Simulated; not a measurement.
## Carrier properties of CdTe under load (space group P6_3mc)

```yaml
crystal:
  lattice:
    - [4.71892, 0.00000, 0.00000]
    - [-2.35946, 4.08671, 0.00000]
    - [0.00000, 0.00000, 7.34568]
  atoms:
    - { symbol: Cd, position: [0.33333, 0.66667, 0.99511] }
    - { symbol: Cd, position: [0.66667, 0.33333, 0.49511] }
    - { symbol: Te, position: [0.33333, 0.66667, 0.37989] }
    - { symbol: Te, position: [0.66667, 0.33333, 0.87989] }
```

Calculation: PBEsol with spin-orbit coupling, rigid bands (plane waves, PAW). Condition of this run: biaxial stress xx = yy = -2 GPa (compression positive) (the target of the relaxation). How the cell was made: cell and atoms relaxed with PBEsol, then loaded as said.

* **band gap**: 0.29 eV
* **hole conductivity mass (300 K, dilute)**: 0.92 (x), 0.92 (y), 0.22 (z) mₑ
* **effective density of states N_v (300 K)**: 6.4e18 cm⁻³
* **density-of-states mass, holes**: 0.40 mₑ
* **Seebeck coefficient, p-type 1e19 cm⁻³, 300 K**: 236 μV/K
* **best p-type power factor at 300 K for τ = 10 fs (best axis; densities from 1e16 to 1e21 cm⁻³ tried, whether or not they can be reached)**: 4.1 μW/(cm·K²) at 1e20 cm⁻³

Rigid bands; masses and Seebeck coefficients take one relaxation time τ for all states and one kind of carrier; polarons and phonon drag are left out.
